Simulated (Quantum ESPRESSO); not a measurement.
**Short convergence ladders for Al3Sc (P4mm, 4 atoms in the cell)**

```xyz
4
Lattice="4.0877 0.0000 0.0000 0.0000 4.0877 0.0000 0.0000 0.0000 4.0877" Properties=species:S:1:pos:R:3 pbc="T T T"
Sc     0.0000     0.0000     0.0500
Al     0.0000     2.0438     2.0438
Al     2.0438     0.0000     2.0438
Al     2.0438     2.0438     0.0000
```

Base method: PBE, PseudoDojo standard norm-conserving (PBE) pseudopotentials (plane waves; Quantum ESPRESSO 7.5).

Base settings: ecutwfc = 80 Ry; occupations = smearing; smearing = fermi-dirac; degauss = 0.0073499 Ry; potentials = {Sc: Sc.upf, Al: Al.upf}; K_POINTS = automatic 5 5 5 0 0 0; conv_thr = 1e-10 Ry.

The count of work is k-points × plane waves × bands × iterations; it is no time. 

**Shifted k-point meshes**

Only quantities that move along the ladder and can be compared are tabulated.

```tsv
K_POINTS	free energy less the last step's (meV/atom)	pressure (GPa)	largest difference of a force vector from the last step's (eV/Å)	count of work / last
automatic 2 2 2 1 1 1	-225.13	-0.25	0.016	0.0059
automatic 4 4 4 1 1 1	-7.26	1.23	0.016	0.035
automatic 6 6 6 1 1 1	3.02	1.13	0.003	0.11
automatic 14 14 14 1 1 1	0.00	1.10	0.000	1.0
```

Coarsest K_POINTS that holds the free energy within 5 meV/atom: not settled: the last two steps still differ by 3.0 meV/atom, over half the tolerance, so the ladder does not show it.

Coarsest K_POINTS that holds the pressure within 0.2 GPa of the last step, with all finer ones: automatic 4 4 4 1 1 1, at 0.035 of the last step's count of work; the step before is off by 1.3 GPa.

Coarsest K_POINTS that holds the forces within 0.01 eV/Å of the last step, with all finer ones: automatic 6 6 6 1 1 1, at 0.11 of the last step's count of work; the step before is off by 0.016 eV/Å.

**The SCF threshold**

The mesh stays at the base's, so the ladder's end is converged at best in this setting alone.

Only quantities that move along the ladder and can be compared are tabulated.

| conv_thr | free energy less the last step's (meV/atom) | count of work / last |
|---|---|---|
| 0.0073 Ry | 3.39 | 0.15 |
| 7.3e-05 Ry | 0.08 | 0.25 |
| 1e-10 Ry | 0.00 | 0.65 |
| 7.3e-14 Ry | 0.00 | 1.0 |

Coarsest conv_thr that holds the free energy within 0.5 meV/atom of the last step, with all finer ones: 7.3e-05 Ry, at 0.25 of the last step's count of work; the step before is off by 3.4 meV/atom.

On the base run: the starting cell has typed, rounded lattice constants, without a prior relaxation at this level. Its lattice was rescaled by up to half a per cent. One atom was moved a little off its site on purpose.
